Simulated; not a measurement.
The parent structure is SiC in the wurtzite structure (space group P6_3mc, No. 186; a = 3.092 Å, c = 5.074 Å). Axes: x lies along a and z along c of the hexagonal cell.

(Cell as relaxed with PBE.)

Levels (PAW, earlier PAW set): PBE (420 eV, no spin-orbit coupling); r2SCAN (500 eV, without spin-orbit coupling).

Each level relaxes its own structure.

| base | PBE | r2SCAN |
|---|---|---|
| volume per atom | 10.50 Å³ | 10.34 Å³ |
| lattice parameter a | 309.2 pm | 307.5 pm |
| band gap | 2.31 eV | 2.65 eV |

The change: a free-standing slab of 2 layers (8 atoms, 4 a layer) is cut normal to the y axis, with 15 Å of vacuum and the in-plane cell held at bulk.

```tsv
quantity	PBE	r2SCAN
smallest direct gap	2.03 eV	___
excess energy per area of both faces (slab less bulk energy over the cell's area: twice a surface energy)	4.40 J/m²	___
gap character	indirect, Γ–X (33 % along) → X–U (60 % along)	___
```

Problem. Given the PBE results, estimate those of r2SCAN.

Solution. 
- smallest direct gap, r2SCAN: 2.34 eV
- excess energy per area of both faces (slab less bulk energy over the cell's area: twice a surface energy), r2SCAN: 4.87 J/m²
- gap character, r2SCAN: indirect, Γ–X (33 % along) → X–U (60 % along)

PBE's smallest direct gap lies 0.31 eV below r2SCAN's; PBE's excess energy per area of both faces lies 0.47 J/m² below r2SCAN's; the two agree on the gap character. Neither level is exact; r2SCAN is the comparison here, not a measurement.

Slab and bulk use different k-meshes, which limits the precision of the excess energy. Whether these cells are dynamically stable was not tested. k-point labels follow each cell's own Brillouin zone.
